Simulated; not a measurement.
## Pressure series in SiS2

The parent structure is SiS₂ (space group Ibam, No. 72; a = 6.366 Å, b = 11.127 Å, c = 5.593 Å; made of chains).

Cell and atoms are relaxed at each pressure.

Computed with PBE/PAW, no spin-orbit coupling.

Computed cases, in order: 0 GPa (base); pressure 0.9 GPa; pressure 2.1 GPa; pressure 4.5 GPa; pressure 9 GPa; pressure 15 GPa; pressure 22.5 GPa; pressure 30 GPa.

Between which two neighbouring cases does the gap turn between direct and indirect?

Between pressure 15 GPa (1.91 eV, indirect, Σ₀–Γ (18 % along) → Γ) and pressure 22.5 GPa (1.26 eV, direct at Γ). The whole series: 0 GPa (base): 3.10 eV, indirect, Σ₀–Γ → G₀–X (25 % along); pressure 0.9 GPa: 2.81 eV, indirect, Σ₀–Γ (22 % along) → G₀–X (50 % along); pressure 2.1 GPa: 2.61 eV, indirect, Σ₀–Γ (22 % along) → G₀–X (75 % along); pressure 4.5 GPa: 2.34 eV, indirect, Σ₀–Γ (20 % along) → X; pressure 9 GPa: 2.14 eV, indirect, Σ₀–Γ (18 % along) → X; pressure 15 GPa: 1.91 eV, indirect, Σ₀–Γ (18 % along) → Γ; pressure 22.5 GPa: 1.26 eV, direct at Γ; pressure 30 GPa: 0.69 eV, direct at Γ.

From pressure 2.1 GPa on, the axis ratios lie over 15 % from the base's, so the cell there is far from its starting form. Load acts through the strain it causes; cell and atoms are relaxed under it. Whether these cells are dynamically stable was not tested. Competing high-pressure phases were not computed. No dispersion term is included, though the crystal is made of layers, chains or molecules, so its spacings can come out too wide.
